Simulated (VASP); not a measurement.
WS2: energy against strain

WS2 (2H layered, P6_3/mmc, 20.346 Å³/atom and stress up to 0.14 GPa in the relaxed cell, c along z) under a strain ε along c (axis z), the other axes held. PBE in VASP (plane waves, PAW), 480 eV, 12×12×4 Γ-centred mesh, Gaussian smearing 0.05 eV; ions are relaxed, or left where forces stay under 0.02 eV/Å, within the symmetry of each cell. Against the start cell, which lies near the measured one, the relaxed cell differs by 15.3 % in volume and 12.5 % in c; the values below rest on it. That relaxation stopped short of the shallow minimum along c, so the energy still falls as c is stretched; E0 is the energy of this cell, not the minimum.

Here s stands for strain and y for E less E0.

```
strain (%)  E less E0 (meV/atom)
----------  --------------------
-1.50                       0.59
-1.00                       0.37
-0.50                       0.17
0.00                        0.00
0.50                       -0.16
1.00                       -0.29
1.50                       -0.41
3.00                           ?
```

Taking a parabola for y over the 7 complete rows: Least squares gives y = -0.003 - 0.3321·s + 0.0414·s². Residuals (row less fit): 0.002, -0.001, -0.003, 0.003, -0.001, 0.004, -0.002; standard error 0.003 (degrees of freedom: 4). Twice the quadratic coefficient over the volume, 2 × 0.0414 meV × 10⁴ × 0.1602 / 20.346 Å³, is the stiffness along c at this cell, C33 = 6.5 ± 0.2 GPa (± standard error of the fit, which holds the terms cut off). It is not PBE's equilibrium C33: the minimum lies at larger c, where the curve is softer.

Estimate the missing y (s = 3.00); what did the run itself give?

y = -0.003 - 0.3321 × 3.0 + 0.0414 × 3.0² = -0.627 meV/atom. The calculation gives -0.65 meV/atom, 0.023 meV/atom below the prediction (1.9 % of the range of y in the table). The row lies outside the fitted rows, so this is an extrapolation. The scatter of the fitted rows lies at the last printed digit.

A polynomial of degree 3 through the 12 other runs of the series gives -0.66 there, so most of the miss is curvature that the fit leaves out. Spin-orbit coupling is left out, which can shift these values for the heavy elements here. For WS2: without a dispersion term in the relaxation, distances and binding between the weakly bound layers, chains or molecules are unreliable, and so is what depends on them. Rows are the converged runs of the series near zero and its far end, less any whose ions stayed unrelaxed beside relaxed ones; series whose fitted rows scatter by over a few per cent of the range, as at a crossing or softening among them, aren't shown in this form. Most that stay on the fit to the last digits aren't either.
